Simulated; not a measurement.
A geometry from early in the relaxation of NH3 on the 1x1 (10-10) surface of wurtzite GaN (cut with top plane Ga + N), one in a 2x1 cell, started at the site 'top Ga #2'.

Host crystal: wurtzite GaN, with a band gap (PBE, scalar-relativistic without spin-orbit coupling).

```xyz
36
Lattice="6.4370 0.0000 0.0000 0.0000 5.2431 0.0000 0.0000 0.0000 28.5000" Properties=species:S:1:pos:R:3 pbc="T T T"
Ga     1.6092     5.3905     9.8846
Ga     4.8277     5.3905     9.8846
N      1.6092     1.9573     9.6229
N      4.8277     1.9573     9.6229
Ga     0.0000     2.5832    10.4285
Ga     3.2185     2.5832    10.4285
N      0.0000     4.5528    10.5107
N      3.2185     4.5528    10.5107
Ga     0.0000     5.2433    12.4420
Ga     3.2185     5.2433    12.4420
N      0.0000     1.9626    12.3899
N      3.2185     1.9626    12.3899
Ga     1.6092     2.5945    13.2937
Ga     4.8277     2.5945    13.2937
N      1.6092     4.5739    13.3201
N      4.8277     4.5739    13.3201
Ga     1.5963     5.2041    15.1994
Ga     4.8395     5.2042    15.1993
N      1.6040     1.9372    15.1666
N      4.8315     1.9376    15.1672
Ga    -0.0002     2.6121    16.0405
Ga     3.2171     2.6021    16.0218
N     -0.0007     4.5708    16.1212
N      3.2179     4.5580    16.0564
Ga    -0.0006     5.1685    18.1336
Ga     3.2155     5.1396    17.9836
N     -0.0008     1.8796    17.9525
N      3.2148     1.8529    17.9319
Ga     1.6176     2.6891    18.5489
Ga     4.8141     2.6873    18.5397
N      1.6508     4.4820    18.7925
N      4.7824     4.4805    18.7889
N      0.0144     5.5074    20.8032
H      0.9803     5.3619    21.1060
H     -0.4917     6.1570    21.4248
H     -0.4763     4.5898    20.8260
```

Model: 36-atom slab, 9.3 Å thick at the start under the adsorbate (thin: gaps and levels are the slab's own), 3x4x1 mesh, Fermi-Dirac 0.01 eV, dipole correction, one frame; no symmetry held; no spin, no spin-orbit, no U, no dispersion correction.

### Question
Which of the free atoms feel forces over three tenths of the largest in PBE, and what are they? Held atoms (counted from 1): 1, 2, 3, 4, 5, 6, 7, 8, 9, 10, 11, 12, 13, 14, 15, 16.

### Answer


```json
[
 {"atom": "H36", "Fx (eV/Å)": "0.28", "Fy": "0.86", "Fz": "-0.09"},
 {"atom": "N33", "Fx (eV/Å)": "-0.45", "Fy": "0.00", "Fz": "0.57"},
 {"atom": "H35", "Fx (eV/Å)": "0.34", "Fy": "-0.41", "Fz": "0.05"},
 {"atom": "N31", "Fx (eV/Å)": "-0.24", "Fy": "0.03", "Fz": "0.13"},
 {"atom": "N32", "Fx (eV/Å)": "0.24", "Fy": "-0.01", "Fz": "0.13"}
]
```
